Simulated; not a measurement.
The reference is BeSe in the zinc blende structure (space group F-43m, No. 216).

```
CELL_PARAMETERS angstrom
      0.00000     2.56445     2.56445
      2.56445     0.00000     2.56445
      2.56445     2.56445     0.00000
ATOMIC_POSITIONS crystal
  Be 0.00000 0.00000 0.00000
  Se 0.25000 0.25000 0.25000
```

Cartesian axes are those of the cell as printed.

Level of theory: PBEsol, spin-orbit coupling left out.

Base values:

```
Item                    Value
-------------------  --------
Volume per atom      16.86 Å³
Smallest direct gap   4.28 eV
```

Modification: tensile biaxial strain of 1.67 % in the plane normal to [111], as in epitaxy on a mismatched substrate; the out-of-plane cell vector and the atoms relax.

Task: What does the calculation give for the energy relative to the base, volume per atom and smallest direct gap after the change?

Result: The energy increases by 5.4 meV/atom; the volume per atom goes up by 0.45 Å³, from 16.86 Å³ to 17.31 Å³; the smallest direct gap falls by 0.348 eV (4.28 eV → 3.94 eV).

No phonon test of stability was made.
